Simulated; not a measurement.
Start of a relaxation of (BaTiO3)4/(SrSnO3)4 cubic perovskite (001) superlattice on SrSnO3 (BaTiO3 and SrSnO3 held in this type, which need not be the stable form; untilted, as the cell's symmetry holds it, where a distortion can lie lower):

```yaml
crystal:
  lattice:
    - [4.10695, 0.00000, 0.00000]
    - [0.00000, 4.10695, 0.00000]
    - [0.00000, 0.00000, 32.37998]
  atoms:
    - { symbol: Ba, position: [0.00000, 0.00000, 0.00000] }
    - { symbol: O, position: [0.50000, 0.50000, 0.00000] }
    - { symbol: Ti, position: [0.50000, 0.50000, 0.06158] }
    - { symbol: O, position: [0.50000, 0.00000, 0.06158] }
    - { symbol: O, position: [0.00000, 0.50000, 0.06158] }
    - { symbol: Ba, position: [0.00000, 0.00000, 0.12316] }
    - { symbol: O, position: [0.50000, 0.50000, 0.12316] }
    - { symbol: Ti, position: [0.50000, 0.50000, 0.18475] }
    - { symbol: O, position: [0.50000, 0.00000, 0.18475] }
    - { symbol: O, position: [0.00000, 0.50000, 0.18475] }
    - { symbol: Ba, position: [0.00000, 0.00000, 0.24633] }
    - { symbol: O, position: [0.50000, 0.50000, 0.24633] }
    - { symbol: Ti, position: [0.50000, 0.50000, 0.30791] }
    - { symbol: O, position: [0.50000, 0.00000, 0.30791] }
    - { symbol: O, position: [0.00000, 0.50000, 0.30791] }
    - { symbol: Ba, position: [0.00000, 0.00000, 0.36949] }
    - { symbol: O, position: [0.50000, 0.50000, 0.36949] }
    - { symbol: Ti, position: [0.50000, 0.50000, 0.43107] }
    - { symbol: O, position: [0.50000, 0.00000, 0.43107] }
    - { symbol: O, position: [0.00000, 0.50000, 0.43107] }
    - { symbol: Sr, position: [0.00000, 0.00000, 0.49357] }
    - { symbol: O, position: [0.50000, 0.50000, 0.49357] }
    - { symbol: Sn, position: [0.50000, 0.50000, 0.55699] }
    - { symbol: O, position: [0.50000, 0.00000, 0.55699] }
    - { symbol: O, position: [0.00000, 0.50000, 0.55699] }
    - { symbol: Sr, position: [0.00000, 0.00000, 0.62041] }
    - { symbol: O, position: [0.50000, 0.50000, 0.62041] }
    - { symbol: Sn, position: [0.50000, 0.50000, 0.68383] }
    - { symbol: O, position: [0.50000, 0.00000, 0.68383] }
    - { symbol: O, position: [0.00000, 0.50000, 0.68383] }
    - { symbol: Sr, position: [0.00000, 0.00000, 0.74725] }
    - { symbol: O, position: [0.50000, 0.50000, 0.74725] }
    - { symbol: Sn, position: [0.50000, 0.50000, 0.81066] }
    - { symbol: O, position: [0.50000, 0.00000, 0.81066] }
    - { symbol: O, position: [0.00000, 0.50000, 0.81066] }
    - { symbol: Sr, position: [0.00000, 0.00000, 0.87408] }
    - { symbol: O, position: [0.50000, 0.50000, 0.87408] }
    - { symbol: Sn, position: [0.50000, 0.50000, 0.93750] }
    - { symbol: O, position: [0.50000, 0.00000, 0.93750] }
    - { symbol: O, position: [0.00000, 0.50000, 0.93750] }
```

All values below come from PBE (plane waves to 420 eV, PAW). No spin–orbit coupling; the runs are not spin-polarised. Its k-point mesh 6×6×1, Fermi–Dirac width 0.01 eV.

Held fixed: cell quantities a, b, angles; free forces relaxed under 0.02 eV/Å.

What does it relax into, and how much energy is released?

The energy falls by 0.188 eV, and the end has space group P4mm, which the start had and the run cannot lower.

```yaml
crystal:
  lattice:
    - [4.10695, 0.00000, 0.00000]
    - [0.00000, 4.10695, 0.00000]
    - [0.00000, 0.00000, 32.28050]
  atoms:
    - { symbol: Ba, position: [0.00000, 0.00000, 0.00285] }
    - { symbol: O, position: [0.50000, 0.50000, 0.00236] }
    - { symbol: Ti, position: [0.50000, 0.50000, 0.06423] }
    - { symbol: O, position: [0.50000, 0.00000, 0.06335] }
    - { symbol: O, position: [0.00000, 0.50000, 0.06335] }
    - { symbol: Ba, position: [0.00000, 0.00000, 0.12525] }
    - { symbol: O, position: [0.50000, 0.50000, 0.12435] }
    - { symbol: Ti, position: [0.50000, 0.50000, 0.18720] }
    - { symbol: O, position: [0.50000, 0.00000, 0.18619] }
    - { symbol: O, position: [0.00000, 0.50000, 0.18619] }
    - { symbol: Ba, position: [0.00000, 0.00000, 0.24790] }
    - { symbol: O, position: [0.50000, 0.50000, 0.24715] }
    - { symbol: Ti, position: [0.50000, 0.50000, 0.31007] }
    - { symbol: O, position: [0.50000, 0.00000, 0.30905] }
    - { symbol: O, position: [0.00000, 0.50000, 0.30905] }
    - { symbol: Ba, position: [0.00000, 0.00000, 0.37082] }
    - { symbol: O, position: [0.50000, 0.50000, 0.36992] }
    - { symbol: Ti, position: [0.50000, 0.50000, 0.43288] }
    - { symbol: O, position: [0.50000, 0.00000, 0.43255] }
    - { symbol: O, position: [0.00000, 0.50000, 0.43255] }
    - { symbol: Sr, position: [0.00000, 0.00000, 0.49171] }
    - { symbol: O, position: [0.50000, 0.50000, 0.49094] }
    - { symbol: Sn, position: [0.50000, 0.50000, 0.55535] }
    - { symbol: O, position: [0.50000, 0.00000, 0.55351] }
    - { symbol: O, position: [0.00000, 0.50000, 0.55351] }
    - { symbol: Sr, position: [0.00000, 0.00000, 0.62032] }
    - { symbol: O, position: [0.50000, 0.50000, 0.61852] }
    - { symbol: Sn, position: [0.50000, 0.50000, 0.68256] }
    - { symbol: O, position: [0.50000, 0.00000, 0.68110] }
    - { symbol: O, position: [0.00000, 0.50000, 0.68110] }
    - { symbol: Sr, position: [0.00000, 0.00000, 0.74785] }
    - { symbol: O, position: [0.50000, 0.50000, 0.74583] }
    - { symbol: Sn, position: [0.50000, 0.50000, 0.80990] }
    - { symbol: O, position: [0.50000, 0.00000, 0.80843] }
    - { symbol: O, position: [0.00000, 0.50000, 0.80843] }
    - { symbol: Sr, position: [0.00000, 0.00000, 0.87481] }
    - { symbol: O, position: [0.50000, 0.50000, 0.87320] }
    - { symbol: Sn, position: [0.50000, 0.50000, 0.93736] }
    - { symbol: O, position: [0.50000, 0.00000, 0.93489] }
    - { symbol: O, position: [0.00000, 0.50000, 0.93489] }
```
